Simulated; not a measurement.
HgTe in the zinc blende type, held in plane at the (001) lattices named and relaxed along the normal. Left out are strains over 5 % and unequal in-plane strains.

Methods: PBE (plane waves to 420 eV, PAW); r2SCAN (plane waves to 500 eV, PAW); PBE with spin-orbit coupling (plane waves to 420 eV, PAW); HSE06 (plane waves to 420 eV, PAW); HSE06 with spin-orbit coupling (plane waves to 420 eV, PAW). Geometries and values that name no level are of the first. Values not marked SOC have no spin–orbit coupling. HSE06 ran on meshes of its own (5×5×3, 4×4×3); its edges and gaps are taken over the mesh and over extra points off it, mostly where PBE has its edges.

```json
[
 {"in-plane lattice of": "InSb -3 %", "in-plane strain (%)": "-3.140", "strain along the normal (%)": "4.08"},
 {"in-plane lattice of": "InSb -2 %", "in-plane strain (%)": "-2.140", "strain along the normal (%)": "2.79"},
 {"in-plane lattice of": "MgTe", "in-plane strain (%)": "-2.120", "strain along the normal (%)": "2.77"},
 {"in-plane lattice of": "InSb -1 %", "in-plane strain (%)": "-1.140", "strain along the normal (%)": "1.46"},
 {"in-plane lattice of": "CdTe", "in-plane strain (%)": "-0.4900", "strain along the normal (%)": "withheld"},
 {"in-plane lattice of": "InSb", "in-plane strain (%)": "-0.1400", "strain along the normal (%)": "0.17"},
 {"in-plane lattice of": "InSb +1 %", "in-plane strain (%)": "0.8600", "strain along the normal (%)": "-1.21"},
 {"in-plane lattice of": "InSb +2 %", "in-plane strain (%)": "1.860", "strain along the normal (%)": "-2.55"},
 {"in-plane lattice of": "CdTe +3 %", "in-plane strain (%)": "2.490", "strain along the normal (%)": "-3.41"}
]
```

Task: Fit y = a + b x to the rows shown by least squares, with x the second column and y the third, and predict the withheld row.

Result: The fit gives a = -0.065 and b = -1.33, with a root-mean-square miss of 0.025 on the rows shown. At x = -0.4900 it predicts 0.59; the run gives 0.62, a miss of -0.03.
